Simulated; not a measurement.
BeS (model structure, started from the rocksalt type, Fm-3m, No. 225, 2 atoms in the cell), treated with PBE0 form with 20 % exact exchange (PAW).

Run with plane-wave cutoff 460 eV, 10×10×10 k mesh, Fermi–Dirac smearing 0.01 eV, scalar-relativistic PAW data made under PBE.

Cell (relaxed with PBEsol):

BeS is modelled in the cubic space group Fm-3m (No. 225), the rock salt structure, Pearson symbol cF8. Cell: a = b = c = 4.590 Å, α = β = γ = 90.00°. S on 4a is surrounded by 6 Be at 2.295 Å (octahedral). Be on 4b is surrounded by 6 S at 2.295 Å (octahedral). (Neighbours: up to the widest gap in distance over summed covalent radii, below 1.35, at either atom; cation-cation and far metal-metal contacts left out.)
(The calculation used a cell of 2 atoms; values per cell refer to that cell.)

### Question
What does this level give for the band gap, smallest direct gap on the k points sampled and Γ–Γ gap?

### Answer

- band gap: 2.14 eV (indirect)
- smallest direct gap on the k points sampled: 5.72 eV
- Γ–Γ gap: 7.46 eV

Note: the relaxation could raise the start's symmetry but not lower it, so the cell can be a saddle point; cell and atoms aren't relaxed at this level (pressure 1.8 GPa).

Computed values are for the static lattice.

A model structure was made by putting elements into a prototype or built by hand; it is no filed structure, need not be a known phase, and can be a saddle point held by its symmetry.
